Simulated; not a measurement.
**Sn: response to strain**

The reference is Sn in the diamond structure (space group Fd-3m, No. 227; a = 6.656 Å; relaxed with 0.1 eV smearing). Axes: x, y, z lie along the cube axes.

Strains are applied to the cell and any free atomic positions relax.

Calculations: PBE (PAW, scalar-relativistic without spin-orbit coupling).

Notes on the quantities. energy relative to the base: free energy F.

```
variant                      energy relative to the base  shortest interatomic distance
---------------------------  ---------------------------  -----------------------------
base                                          0 meV/atom                        2.882 Å
tensor shear ε_xy = +2.00 %                +4.6 meV/atom                        2.870 Å
tensor shear ε_xy = +0.29 %                +0.1 meV/atom                        2.880 Å
tensor shear ε_xy = +0.86 %                +0.9 meV/atom                        2.877 Å
tensor shear ε_xy = +1.14 %                +1.5 meV/atom                        2.875 Å
tensor shear ε_xy = +1.71 %                +3.4 meV/atom                        2.872 Å
tensor shear ε_xy = +1.43 %                +2.4 meV/atom                        2.873 Å
tensor shear ε_xy = +0.57 %                +0.4 meV/atom                        2.878 Å
```

Whether these cells are dynamically stable was not tested.
